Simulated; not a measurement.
# A self-consistent single point of Al (Fm-3m, 1 atom in the cell) with the unnamed code

Level of theory: PBE, PAW files (plane waves; the unnamed code).

The input file:

Unnamed-code input:
```yaml
crystal:
  lattice:
    - [0.00000000, 2.00272500, 2.00272500]
    - [2.00272500, 0.00000000, 2.00272500]
    - [2.00272500, 2.00272500, 0.00000000]
  atoms:
    - { symbol: Al, position: [0.00000000, 0.00000000, 0.00000000] }
kpoints:
  mp_grid: { grid: [14, 14, 14] }
hamiltonian:
  xc: pbe
  pseudopotentials: { paw: { folder: ./paw }, kind: paw }
scf:
  occupations: { method: fermi_dirac, width: 0.1 }
output:
  forces: true
  eigenvalues: true
  stress: true
```

Log, with long lists cut:

```
WARN basis.ecutwfc = 420 eV, the default
Pseudopotentials: kind: paw
Pseudopotential: Al, paw, valence charge 3
Crystal: 1 atoms, lattice volume = 16.065 Å³
Basis set: ecut = 420 eV, 331 PW (Γ), exchange–correlation on 40×40×40 points (8 copies of the dense FFT grid, shifted against one another)
Bands: 6, of which v1, the nominal top of the filled ones, is band 2 counted from 1 (1 counted from 0)
Symmetry: 48 space group operations
Space group: Fm-3m (ITA 225), of the structure as read, at distance tolerance 2.5e-5 Å
k-points: 104 of 2744
Initial density: superposition of atomic densities (chi_scale 0.1, normalization cell)
Initial wavefunctions: pseudopotential atomic-orbital guess
Eigensolver: davidson
Functional: x = pbe(κ = 0.804, μ = 0.2195149727645171), c = pbe(β = 0.06672455060314922)
SCF iter   1: F=—  HF=-537.537179 eV  |F-HF|=—  |Δ(HF+E_count)|=         —  Δρ=2.33e-2  dr2=9.11e-2  ethr=3.10e-3  ⟨swp⟩=4.3  Hψ=5223  notcnv=0
all-band conjugate gradients solve this SCF's bands
preconditioner: auto → none
SCF iter   2: F=—  HF=-537.513304 eV  |F-HF|=—  |Δ(HF+E_count)|=   2.39e-2  Δρ=1.14e-2  dr2=2.15e-2  ethr=3.04e-3  ⟨swp⟩=1.7  Hψ=1552  notcnv=0  defer=7
SCF iter   3: F=—  HF=-537.501218 eV  |F-HF|=—  |Δ(HF+E_count)|=   1.21e-2  Δρ=2.35e-4  dr2=9.69e-6  ethr=7.16e-4  ⟨swp⟩=1.1  Hψ=604  notcnv=0  defer=30
SCF iter   4: F=—  HF=-537.501203 eV  |F-HF|=—  |Δ(HF+E_count)|=   1.43e-5  Δρ=2.10e-5  dr2=6.88e-8  ethr=3.33e-9  ⟨swp⟩=6.8  Hψ=3631  notcnv=0
SCF iter   5: F=-537.501203 eV  HF=-537.501203 eV  |F-HF|=6.33e-11  |Δ(HF+E_count)|=   4.34e-8  Δρ=1.68e-6  dr2=2.44e-10  ethr=2.29e-9  ⟨swp⟩=2.0  Hψ=1656  notcnv=0
SCF 1 converged in 5 iterations: F = -537.501203 eV  dr2 = 2.44e-10
SCF converged after 5 iterations
Stability not checked: this state was not tested for a lower state beside it, because too few of the mixer's solves of this state at the end of the SCF gave a …
Free energy (F): -537.501203 eV
Harris-Foulkes:  -537.501203 eV  (|F-HF|=6.33e-11)
Internal energy: -537.486027 eV  (E = F + TS)
E sigma→0 (E₀):  -537.493615 eV
Entropy (-TS):   -0.015177 eV (-15.177 meV/atom)
Fermi energy:    8.195957 eV
--- Per-component energies (eV) ---
  E_band       = 11.173097
  E_kinetic    = 22.913850
  E_local      = 10.937305  (includes V_loc(G=0)·N_el)
  E_nonlocal   = 10.032742
  E_hartree    = 0.104883
  E_xc         = -37.859380
  E_vxc        = -29.396099  (∫ρ·V_xc dr)
  E_paw        = -469.443547  (= ΣΔE_a)
  E_vpaw       = -3.524471  (= ΣTr[D̂ρ^β])
  E_aug_tail   = -0.000003  (compensation charges beyond the density's cutoff)
  E_ewald      = -74.171878
  E_smearing   = -0.015177  (= −TS)
  E_closure    = 0.000000  (closes the sum)
  Σ components = -537.501203   (vs F -537.501203, Δ=0.00e0)
--- Forces (eV/Å), atoms counted from 1 ---
  atom   1  Al    -0.00000000    -0.00000000     0.00000000
  max |Σ_I F_I| component: 1.64e-32 eV/Å
--- Stress (GPa, compression-positive) ---
        2.023142      -0.000000       0.000000
        0.000000       2.023142       0.000000
        0.000000       0.000000       2.023142
  P = ⅓ Tr σ = 2.0231 GPa (20.231 kbar)
  The stress holds the Pulay correction. Without it, at fixed plane waves, as pw.x and ABINIT print it: P = 1.9831 GPa
--- Band table (eV; the first three rows and the last of 104) ---
  k-point 0: bands = ["-3.0949", "20.8828", "20.8828", "20.8828", "22.6844", "22.6844"]
  k-point 1: bands = ["-2.9538", "18.8058", "20.4829", "20.4829", "23.2550", "23.3018"]
  k-point 2: bands = ["-2.5317", "15.9023", "19.8830", "19.8830", "23.1408", "24.4108"]
  k-point 103: bands = ["6.7770", "7.9810", "8.0949", "9.7917", "22.4735", "24.0741"]
```

The run converged in 5 iterations.

The starting cell has typed, rounded lattice constants, without a prior relaxation at this level. Its lattice was rescaled by a random factor within 2.5 % of one. The unnamed code's pressure includes its estimate of the finite-basis (Pulay) stress.
